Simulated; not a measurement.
Starting structure for a constructed model of the (110) surface of bcc W, a layer of Pd in place of the second plane (bottom of the slab: a bare face, its two planes held).

```xyz
6
Lattice="2.7577 0.0000 0.0000 -0.9192 2.6000 0.0000 0.0000 0.0000 27.0000" Properties=species:S:1:pos:R:3 pbc="T T T"
W      0.9192     1.3000     8.0089
W      0.0000     0.0000    10.2606
W      0.9192     1.3000    12.5122
W      0.0000     0.0000    14.7638
Pd     0.9192     1.3000    16.8774
W      0.0000     0.0000    18.9911
```

Computed with PBE (plane waves to 420 eV, PAW).

Model: 6-atom slab, 11.0 Å thick at the start with caps and adatoms (thin: gaps and levels are the slab's own), 14x14x1 mesh, Fermi-Dirac 0.1 eV, dipole correction, 2 atoms held, the rest relaxed; start symmetry kept, larger cells not searched; no spin, no spin-orbit, no U. Held atoms (counted from 1): 1, 2.

**Question.** Which atoms move most when this structure relaxes, how far, and what energy is gained?

**Answer.** the energy falls by 0.10 eV. In PBE it lies 0.23 eV a 1x1 cell over the lowest computed structure of the same composition (a layer of Pd in place of the third plane). Moves over a fifth of the largest (Å, atoms counted from 1):

```json
[
 {"atom": "W6", "Δx": "0.00", "Δy": "0.00", "Δz": "0.19"},
 {"atom": "Pd5", "Δx": "0.00", "Δy": "0.00", "Δz": "0.09"}
]
```

Path of the relaxation:

```tsv
step	E − E_final (eV)	largest force component (eV/Å)
1	0.105	1.293
2	0.093	1.502
3	0.003	0.180
4	0.000	0.024
5	0.000	0.001
```
